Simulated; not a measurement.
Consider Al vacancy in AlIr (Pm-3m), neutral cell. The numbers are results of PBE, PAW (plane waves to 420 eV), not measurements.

54-site cell at the relaxed PBE lattice, a 2×2×2 k-point mesh shifted by half a step, smearing 0.10 eV, spin-restricted, no finite-size correction. Energies are static. Spin-orbit coupling is left out. Forms of the defect that were not tried may lie lower.

Barriers: single points on a 3×3×3 k-point mesh shifted by half a step at the bands' geometries (they differ from the bands' own by up to 0.39 eV, and are uncertain by about as much).

The step: a nearby Al atom hops onto the vacant site. Atoms about the jump, Cartesian Å from the middle of the jump, before and after:

```tsv
atom	x0	y0	z0	x1	y1	z1
Al1	1.44	0.00	0.00	-1.44	0.00	0.00
Ir2	0.00	1.51	-1.51	0.00	1.51	-1.51
Ir3	0.00	1.51	1.51	0.00	1.51	1.51
Ir4	0.00	-1.51	-1.51	0.00	-1.51	-1.51
Ir5	0.00	-1.51	1.51	0.00	-1.51	1.51
```

Question: Give the saddle-point geometry and the barrier.

Answer: 
| atom | x | y | z |
|---|---|---|---|
| Al1 | 0.00 | 0.01 | 0.00 |
| Ir2 | 0.00 | 1.65 | -1.64 |
| Ir3 | 0.00 | 1.65 | 1.63 |
| Ir4 | 0.00 | -1.63 | -1.64 |
| Ir5 | 0.00 | -1.63 | 1.63 |
It lies 2.36 eV above the start and 2.36 eV above the end. The saddle point's order was not checked, and it lies on a symmetry element of the cell, where a band can be held.
